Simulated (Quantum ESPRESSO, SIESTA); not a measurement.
A Quantum ESPRESSO input for a relaxation of cell and atoms of K₂Se (Fm-3m, 3 atoms in the cell) (DFT, LDA (PZ), plane waves, GBRV 1.5 ultrasoft (LDA) pseudopotentials):

```fortran
&CONTROL
  calculation = 'vc-relax',
  prefix = 'K2Se',
  outdir = './tmp/',
  pseudo_dir = './',
  verbosity = 'high',
/
&SYSTEM
  ibrav = 0,
  nat = 3,
  ntyp = 2,
  ecutwfc = 40,
  ecutrho = 200,
  occupations = 'fixed',
  nbnd = 16,
/
&ELECTRONS
  conv_thr = 1.0d-10,
  mixing_beta = 0.3,
/
&IONS
/
&CELL
/
ATOMIC_SPECIES
K     39.0983  k_lda_v1.4.uspp.F.UPF
Se    78.9710  se_lda_v1.uspp.F.UPF
ATOMIC_POSITIONS {crystal}
K     0.250000000    0.250000000    0.250000000
K     0.750000000    0.750000000    0.750000000
Se    0.000000000    0.000000000    0.000000000
K_POINTS {automatic}
8 8 8  0 0 0
CELL_PARAMETERS {bohr}
   0.000000000     7.248904376     7.248904376
   7.248904376     0.000000000     7.248904376
   7.248904376     7.248904376     0.000000000
```

Give the SIESTA input for the same structure, mesh, smearing and functional.

This is the input that was run; spellings and numerical settings could be chosen otherwise.

```
# files in the folder: K.psml Se.psml (PseudoDojo LDA standard)
SystemName  K2Se
SystemLabel siesta

NumberOfAtoms                3
NumberOfSpecies              2
%block ChemicalSpeciesLabel
  1 19 K
  2 34 Se
%endblock ChemicalSpeciesLabel
LatticeConstant              5.424860 Ang
%block LatticeVectors
     0.000000000    0.707106727    0.707106727
     0.707106727    0.000000000    0.707106727
     0.707106727    0.707106727    0.000000000
%endblock LatticeVectors
AtomicCoordinatesFormat      Bohr
%block AtomicCoordinatesAndAtomicSpecies
     3.624452188    3.624452188    3.624452188  1
    10.873356565   10.873356565   10.873356565  1
     0.000000000    0.000000000    0.000000000  2
%endblock AtomicCoordinatesAndAtomicSpecies

XC.functional                LDA
XC.authors                   PW92
PAO.BasisSize                DZP
PAO.EnergyShift              0.01 Ry
MeshCutoff                   350 Ry
%block kgrid.MonkhorstPack
    8   0   0  0.0
    0   8   0  0.0
    0   0   8  0.0
%endblock kgrid.MonkhorstPack
OccupationFunction           FD
ElectronicTemperature        10 K

MaxSCFIterations             150
SCF.Mixer.Method             Broyden
SCF.Mixer.Weight             0.1
SCF.Mixer.History            8
SCF.DM.Tolerance             1.0E-04
Diag.ParallelOverK           true
MD.TypeOfRun                 CG
MD.Steps                     40
MD.MaxForceTol               0.02 eV/Ang
MD.VariableCell              true
MD.MaxStressTol              0.05 GPa
WriteForces                  true
```

Basis, cutoffs, solver keys and any potentials are the target program's own. This input uses DFT, LDA PW92, numerical atomic orbitals DZP, PseudoDojo LDA standard norm-conserving potentials (rewritten from UPF to PSML). LDA parametrisations can differ slightly between programs.

The starting cell comes from a database of computed structures (which also holds hypothetical and non-ambient phases and stackings), without a prior relaxation at this level.
